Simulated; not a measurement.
rock salt NaI, (001) cell, strained to SnTe (held in plane at the lattice of SnTe): strain -1.84 and -1.84 % in plane, +1.00 % along the normal after relaxing.

```
CELL_PARAMETERS angstrom
      4.53255     0.00000     0.00000
      0.00000     4.53255     0.00000
      0.00000     0.00000     6.59544
ATOMIC_POSITIONS crystal
  Na 0.00000 0.00000 0.00000
  I  0.50000 0.50000 0.00000
  Na 0.50000 0.50000 0.50000
  I  0.00000 0.00000 0.50000
```

Methods: PBE (plane waves to 420 eV, PAW); r2SCAN (plane waves to 500 eV, PAW); PBE with spin-orbit coupling (plane waves to 420 eV, PAW); HSE06 (plane waves to 420 eV, PAW); HSE06 with spin-orbit coupling (plane waves to 420 eV, PAW). Geometries and values that name no level are of the first. Values not marked SOC have no spin–orbit coupling; PBE gaps are too small against experiment. Its k-point mesh 7×7×5, Fermi–Dirac width 0.01 eV. HSE06 ran on meshes of its own (5×5×3, 4×4×3); its edges and gaps are taken over the mesh and over extra points off it, mostly where PBE has its edges.

All levels ran on one geometry.

| level | mesh | gap (eV) | valence edge over the mean potential (eV) | conduction edge (eV) |
|---|---|---|---|---|
| PBE | 7×7×5 | 3.63 | -1.19 | 2.44 |
| r2SCAN | 7×7×5 | 4.41 | -1.52 | 2.89 |
| HSE06 | 5×5×3 | ? | ? | ? |
| PBE+SOC | 7×7×5 | 3.30 | -0.86 | 2.44 |
| HSE06+SOC | 4×4×3 | ? | ? | ? |

Q: Fill in the missing entries.

A: 
- HSE06, gap (eV): 4.66
- HSE06, valence edge over the mean potential (eV): -1.89
- HSE06, conduction edge (eV): 2.76
- HSE06+SOC, gap (eV): 4.30
- HSE06+SOC, valence edge over the mean potential (eV): -1.54
- HSE06+SOC, conduction edge (eV): 2.77
